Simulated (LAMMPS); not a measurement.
Molecular dynamics of a melt of Al (fcc) with 90 % of Al sites Cu, 864 atoms, cooled from 1840 K to 300 K at 1e+14 K/s, at zero pressure.

Method: classical MD, pair style adp, file AlCu.adp, run in LAMMPS. This potential isn't reliable for the Al-Cu distances of so Cu-rich a glass: the Al-Cu pairs below 2.2 Å and the empty gap near 3.1 Å are its artefacts, not features to expect of the real alloy.

| r (Å) | g(r), Al-Cu | g(r), Cu-Cu | g(r), Al-Al |
|---|---|---|---|
| 1.860 | 0.000 | 0.000 | 0.000 |
| 1.900 | 0.010 | 0.000 | 0.000 |
| 1.940 | 0.050 | 0.000 | 0.000 |
| 1.980 | 0.167 | 0.000 | 0.000 |
| 2.020 | 0.211 | 0.000 | 0.000 |
| 2.060 | 0.357 | 0.000 | 0.000 |
| 2.100 | 0.424 | 0.000 | 0.000 |
| 2.140 | 0.494 | 0.002 | 0.000 |
| 2.180 | 0.421 | 0.003 | 0.000 |
| 2.220 | 0.615 | 0.037 | 0.000 |
| 2.260 | 0.831 | 0.192 | 0.000 |
| 2.300 | 1.61 | 0.558 | 0.000 |
| 2.340 | 2.98 | 1.32 | 0.000 |
| 2.380 | 4.67 | 2.43 | 0.000 |
| 2.420 | 5.84 | 3.32 | 0.000 |
| 2.460 | 5.88 | 3.96 | 0.000 |
| 2.500 | 5.26 | 4.31 | 0.000 |
| 2.540 | 4.38 | 4.17 | 0.157 |
| 2.580 | 3.51 | 3.73 | 0.153 |
| 2.620 | 3.00 | 3.25 | 0.641 |
| 2.660 | 2.62 | 2.72 | 1.20 |
| 2.700 | 2.19 | 2.28 | 1.44 |
| 2.740 | 1.54 | 1.96 | 1.17 |
| 2.780 | 0.801 | 1.56 | 1.14 |
| 2.820 | 0.327 | 1.33 | 1.53 |
| 2.860 | 0.098 | 1.14 | 1.28 |
| 2.900 | 0.007 | 1.03 | 2.01 |
| 2.940 | 0.009 | 0.875 | 2.08 |
| 2.980 | 0.002 | 0.761 | 2.29 |
| 3.020 | 0.004 | 0.669 | 2.04 |
| 3.060 | 0.000 | 0.627 | 2.13 |
| 3.100 | 0.000 | 0.547 | 2.46 |
| 3.140 | 0.000 | 0.507 | 1.54 |
| 3.180 | 0.000 | 0.489 | 1.61 |
| 3.220 | 0.004 | 0.449 | 1.37 |
| 3.260 | 0.009 | 0.419 | 1.56 |
| 3.300 | 0.007 | 0.423 | 0.839 |
| 3.340 | 0.005 | 0.385 | 0.849 |
| 3.380 | 0.015 | 0.383 | 0.800 |
| 3.420 | 0.029 | 0.381 | 0.781 |
| 3.460 | 0.050 | 0.387 | 0.763 |
| 3.500 | 0.076 | 0.388 | 0.856 |
| 3.540 | 0.107 | 0.407 | 0.810 |
| 3.580 | 0.171 | 0.405 | 1.08 |
| 3.620 | 0.240 | 0.408 | 0.955 |
| 3.660 | 0.295 | 0.445 | 0.733 |
| 3.700 | 0.391 | 0.465 | 0.939 |
| 3.740 | 0.524 | 0.489 | 1.31 |
| 3.780 | 0.603 | 0.546 | 1.04 |
| 3.820 | 0.709 | 0.595 | 1.39 |
| 3.860 | 0.896 | 0.636 | 1.09 |
| 3.900 | 0.954 | 0.695 | 0.912 |
| 3.940 | 1.14 | 0.771 | 1.35 |
| 3.980 | 1.29 | 0.860 | 1.05 |
| 4.020 | 1.43 | 0.925 | 1.45 |
| 4.060 | 1.47 | 1.03 | 1.52 |
| 4.100 | 1.62 | 1.18 | 1.35 |
| 4.140 | 1.67 | 1.24 | 0.928 |
| 4.180 | 1.69 | 1.30 | 1.32 |
| 4.220 | 1.64 | 1.35 | 1.22 |
| 4.260 | 1.72 | 1.38 | 0.932 |
| 4.300 | 1.60 | 1.41 | 1.02 |
| 4.340 | 1.56 | 1.40 | 0.826 |
| 4.380 | 1.56 | 1.36 | 0.935 |
| 4.420 | 1.47 | 1.39 | 0.831 |
| 4.460 | 1.40 | 1.35 | 0.834 |
| 4.500 | 1.33 | 1.28 | 0.869 |
| 4.540 | 1.30 | 1.25 | 0.690 |
| 4.580 | 1.21 | 1.24 | 0.871 |
| 4.620 | 1.27 | 1.24 | 0.983 |
| 4.660 | 1.30 | 1.24 | 0.982 |
| 4.700 | 1.29 | 1.23 | 0.889 |
| 4.740 | 1.31 | 1.23 | 0.843 |
| 4.780 | 1.36 | 1.23 | 0.829 |
| 4.820 | 1.42 | 1.25 | 0.612 |
| 4.860 | 1.43 | 1.27 | 0.573 |
| 4.900 | 1.44 | 1.27 | 0.775 |
| 4.940 | 1.42 | 1.25 | 0.666 |
| 4.980 | 1.24 | 1.20 | 0.655 |
| 5.020 | 1.15 | 1.18 | 0.577 |
| 5.060 | 1.12 | 1.16 | 0.555 |
| 5.100 | 1.00 | 1.10 | 0.468 |
| 5.140 | 0.879 | 1.06 | 0.436 |
| 5.180 | 0.729 | 1.02 | 0.378 |
| 5.220 | 0.653 | 0.961 | 0.211 |
| 5.260 | 0.638 | 0.908 | 0.306 |
| 5.300 | 0.577 | 0.859 | 0.277 |
| 5.340 | 0.494 | 0.835 | 0.166 |
| 5.380 | 0.483 | 0.780 | 0.234 |
| 5.420 | 0.518 | 0.754 | 0.127 |
| 5.460 | 0.540 | 0.720 | 0.136 |
| 5.500 | 0.533 | 0.694 | 0.213 |
| 5.540 | 0.570 | 0.658 | 0.176 |
| 5.580 | 0.632 | 0.669 | 0.402 |
| 5.620 | 0.652 | 0.661 | 0.482 |
| 5.660 | 0.638 | 0.679 | 0.708 |
| 5.700 | 0.626 | 0.672 | 0.687 |
| 5.740 | 0.636 | 0.682 | 0.719 |
| 5.780 | 0.699 | 0.699 | 0.881 |
| 5.820 | 0.740 | 0.705 | 0.819 |
| 5.860 | 0.755 | 0.722 | 1.14 |
| 5.900 | 0.832 | 0.778 | 1.44 |

Main features:
- state found: glass
- first peak of g(r), Al-Cu: 2.45 Å, height 5.9
- coordination number of Al by Cu: 10.9 (counted to 3.10 Å)
- coordination number of Cu by Al: 1.21 (counted to 3.10 Å)
- first peak of g(r), Cu-Cu: 2.51 Å, height 4.3
